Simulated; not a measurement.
A 71-atom cell of Si vacancy + C vacancy + W interstitial in 4H silicon carbide, charge −1, off equilibrium (a step of a relaxation). These are PBE, PAW (plane waves to 420 eV) values and carry that method's errors. 2×2×2 Γ-centred k-points, spin-polarised from a moment of 1 μB. The relaxation began from the geometry relaxed at the charge before, with small random moves. Other starts of this defect can end lower.

```
71
Lattice="9.282 0.000 0.000 -4.641 8.039 0.000 0.000 0.000 10.129" Properties=species:S:1:pos:R:3 pbc="T T T"
Si    -0.003     0.003     5.072
Si    -0.001     0.005    10.148
Si    -0.015     1.799     2.530
Si     1.547     0.896     7.609
C      0.000     0.005     1.917
C     -0.001     0.004     6.966
C     -0.012     1.796     4.447
C      1.545     0.898     9.515
Si    -1.567     2.689     5.116
Si    -1.579     2.696    10.048
Si    -1.559     4.465     2.526
Si     0.003     3.577     7.616
C     -1.562     2.692     1.865
C     -1.524     2.665     7.016
C     -1.551     4.466     4.452
C      0.029     3.587     9.514
Si    -3.097     5.342     5.121
Si    -3.091     5.333    10.047
Si    -3.096     7.135     2.532
Si    -1.543     6.266     7.621
C     -3.096     5.353     1.870
C     -3.095     5.395     7.024
C     -3.095     7.136     4.451
C     -1.526     6.279     9.516
Si     3.094     0.004     5.075
Si     3.094     0.007    10.147
Si     3.105     1.799     2.531
Si     4.638     0.889     7.615
C      3.092     0.005     1.917
C      3.094     0.005     6.967
C      3.101     1.796     4.448
C      4.635     0.869     9.514
Si     1.545     2.684     5.073
Si     1.547     2.684    10.147
Si     1.545     4.471     2.542
Si     3.085     3.577     7.618
C      1.546     2.684     1.915
C      1.545     2.684     6.966
C      1.546     4.470     4.448
C      3.062     3.588     9.514
Si    -0.003     5.363     5.076
Si     0.002     5.367    10.139
Si    -0.001     7.150     2.542
Si     1.546     6.258     7.605
C     -0.003     5.363     1.911
C      0.001     5.366     6.969
C     -0.002     7.149     4.447
C      1.544     6.257     9.513
Si     6.187     0.005     5.077
Si     6.184     0.002    10.137
Si     6.187     1.802     2.527
Si     7.735     0.886     7.613
C      6.188     0.004     1.911
C      6.186    -0.002     6.970
C      6.184     1.792     4.450
C      7.742     0.867     9.514
Si     4.657     2.692     5.120
Si     4.663     2.701    10.042
Si     4.651     4.467     2.530
C      4.652     2.693     1.869
C      4.613     2.665     7.018
C      4.642     4.466     4.455
Si     3.095     5.363     5.078
Si     3.088     5.365    10.138
Si     3.092     7.150     2.543
Si     4.633     6.264     7.620
C      3.093     5.363     1.913
C      3.088     5.366     6.971
C      3.093     7.148     4.447
C      4.614     6.279     9.515
W      6.187     3.576     8.133
```

Which atoms (counted from 1) feel the largest forces, and how much energy is released by the end of this relaxation?


```csv
atom,Fx,Fy,Fz,size (eV/Å)
Si10,0.17,0.01,-0.17,0.24
Si18,-0.12,0.12,-0.10,0.19
```
Relaxation lowers the energy by 0.010 eV.
